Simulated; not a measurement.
A hop of interstitial Cu in alpha quartz, charge state +1

System: interstitial Cu in alpha quartz (charge state +1). All values below come from PBE, PAW (plane waves to 420 eV).

243-site cell at the relaxed PBE lattice, the Γ point alone, smearing 0.01 eV, spin-restricted, no finite-size correction. No zero-point or tunnelling terms. The charge state is imposed; whether it is stable for some Fermi level was not computed. Sites that were not tried may lie lower.

Barriers: single points on a 2×2×2 k-point mesh shifted by half a step along c at the bands' geometries.

```
Route                           Start site over the lowest site run (eV)  Hop (Å)  Forward barrier (eV)  Backward barrier (eV)  Neighbours at the start                      Neighbours at the saddle  Saddle order  Forward, on the band's own sampling (eV)
------------------------------  ----------------------------------------  -------  --------------------  ---------------------  -----------------------  --------------------------------------------  ------------  ----------------------------------------
Cu moves alone to another site                                      0.00     1.86                  0.09                   0.09            2 O at 1.91 Å  O at 2.01, O at 2.08, O at 2.09, O at 2.26 Å   not checked                                      0.09
```

Paths come from CI-NEB runs.   A further band (Cu moves alone to another site (a rearrangement that moves the defect's centre by under 1 Å), 0.95 Å) gave 0.073 eV forward on its own sampling, 0.073 eV above the lowest site run, but one of its ends is hardly a minimum (the way back has under 0.02 eV), so it is not taken as a result.

The whole set of runs took about 14 core-hours (a rough figure).
